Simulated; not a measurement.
CoSi₂: biaxial strain +1.61 %, plane normal [001]

The parent structure is a hypothetical AlB₂-type form of CoSi2, not the real cubic fluorite-type phase (space group P6/mmm, No. 191; a = 4.120 Å, c = 2.479 Å; relaxed with 0.1 eV smearing). Axes: x lies along a and z along c of the hexagonal cell.

It is then changed as follows: tensile biaxial strain of 1.61 % in the plane normal to [001], as in epitaxy on a mismatched substrate; the out-of-plane cell vector and the atoms relax.

Calculations: PBEsol, no spin-orbit coupling. k-mesh 16×16×23 (Γ-centred); smearing 0.1 eV (Fermi–Dirac).

```csv
quantity,base,changed,shift
volume per atom,12.15 Å³,12.44 Å³,+0.29 Å³
space group,P6/mmm (No. 191),P6/mmm (No. 191),–
pressure,0.0 GPa,-3.3 GPa,-3.3 GPa
band gap,zero,zero,–
out-of-plane strain,–,-0.81 %,–
mean in-plane stress (compression positive),–,-4.9 GPa,–
```

No symmetry-breaking start was tried, so stability is untested. Starting moments died away in a run here; a magnetic solution may still exist. Run without spin polarisation: CoSi2.
